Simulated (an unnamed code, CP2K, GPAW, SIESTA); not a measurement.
**Code comparison for HgTe (F-43m, 2 atoms in the cell)**

Relaxation of cell and atoms.

```
HgTe
1.0
    0.00000     3.34526     3.34526
    3.34526     0.00000     3.34526
    3.34526     3.34526     0.00000
Hg Te
1 1
Direct
  0.00000   0.00000   0.00000
  0.25000   0.25000   0.25000
```

Shared settings, as the unnamed code writes them: kpoints.mp_grid.grid = 7 7 7; scf.occupations.method = gaussian; scf.occupations.width = 0.2 eV. Potentials and cutoffs stand in the table.

```
code                                                                                                                      model  final volume (Å³/atom)       cutoff
------  -----------------------------------------------------------------------------------------------------------------------  ----------------------  -----------
unnamed                                                                                                          PBE, PAW files                   36.80      default
CP2K                                                    PBE, GPW, DZVP-MOLOPT-SR-GTH basis, GTH-PBE potentials (GTH_POTENTIALS)                   37.44  grid 500 Ry
GPAW                                                                               PBE, GPAW PAW datasets PBE (gpaw-data 1.0.1)                   36.73       600 eV
SIESTA  GGA PBE, numerical atomic orbitals DZP, PseudoDojo PBE standard norm-conserving potentials (rewritten from UPF to PSML)                   36.28  grid 300 Ry
```

On the unnamed code's run: spin-orbit coupling is off.

The spread over the programs that give each value: final volume within 1.16 Å³/atom.

CP2K and SIESTA use small atom-centred bases, whose incompleteness enters pressures, forces and empty levels differently from a plane-wave cutoff. The programs treat the finite-basis stress differently while the cell relaxes: the unnamed code adds an estimate of it.

The starting cell comes from a database of computed structures (which also holds hypothetical and non-ambient phases and stackings), without a prior relaxation at this level. Its lattice was rescaled by a random factor within 2.5 % of one.

Keys are those of the unnamed code.
